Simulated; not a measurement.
Take SnO in the litharge type structure (space group P4/nmm, No. 129; a = 3.793 Å, c = 4.764 Å; layered, stacked along the Cartesian z axis) as the base.

Level of theory: r2SCAN+rVV10 (plane waves to 500 eV, PAW, spin-orbit coupling left out).

Before the change:

The gap is all but closed, so its character is counted as absent. The volume per atom comes out as 17.14 Å³ and the band gap is about 0.01 eV.

One thing is altered: Se takes the place of O on all its sites; the structure is relaxed again.

How does this affect the gap character?

The gap character changes from absent to indirect, k = (0, 0.286, 3/8) in the run's primitive reciprocal basis → k = (0.143, 0.143, 3/8) in the run's primitive reciprocal basis.

Estimate the effect on the volume per atom.

The volume per atom rises by 10.71 Å³ (17.14 Å³ → 27.85 Å³).

What does the calculation give for the band gap after the change?

The band gap changes from about 0.01 eV to 0.27 eV. The latter is read on a 7 × 7 × 8 k-mesh: the true band edges can lie between its points, so the gap is an upper bound and the k-points of the edges are approximate.

Whether these cells are dynamically stable was not tested. For SnSe in this form, whether it has been made was not checked. All final runs are without spin polarisation. SnSe changed shape or symmetry markedly on relaxing and may have left the parent's structure type. A zero or small gap of SnSe and SnO can be the functional's error rather than a property of the material.

The program is an electronic-structure code.
